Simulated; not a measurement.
# Magnetic orders in MnSnF6

Consider MnSnF6 (space group R-3, No. 148; a = 5.437 Å, c = 14.240 Å (hexagonal axes); ferromagnetic).

Each order is relaxed in cell and atoms; arrows give the starting signs on the magnetic atoms.

All numbers come from Kohn–Sham DFT with the PBEsol+U (U_eff on d states: Mn 3.90 eV) functional, run with PAW and 420 eV plane waves, no spin-orbit coupling.

Notes on the quantities. energy relative to the base: σ→0; to 0.01 eV only: unlike meshes or grids.

```tsv
variant	volume per atom	band gap	energy relative to the base
base	15.19 Å³	2.71 eV	0 meV/atom
↑↓ start, q = (0, 0, 1/2), 16 atoms	15.19 Å³	3.01 eV	0 meV/atom
non-magnetic	12.99 Å³	zero	+0.58 eV/atom
↑↓ start, q = (0, 1/2, 1/2), 16 atoms	15.21 Å³	2.86 eV	-1 meV/atom
↑↓ start, q = (1/2, 1/2, 1/2), 16 atoms	15.19 Å³	3.05 eV	0 meV/atom
```

Other magnetic orders, which the real material may have, were not ruled out. Whether these cells are dynamically stable was not tested. A gap here joins edges of opposite spin (a spin-flip gap). Spin-polarised in the final run: ↑↓ start, q = (0, 0, 1/2), 16 atoms, base, ↑↓ start, q = (0, 1/2, 1/2), 16 atoms and ↑↓ start, q = (1/2, 1/2, 1/2), 16 atoms; the other runs are not. The U values are a database's picks, fitted on other projectors than the ortho-atomic ones used here.
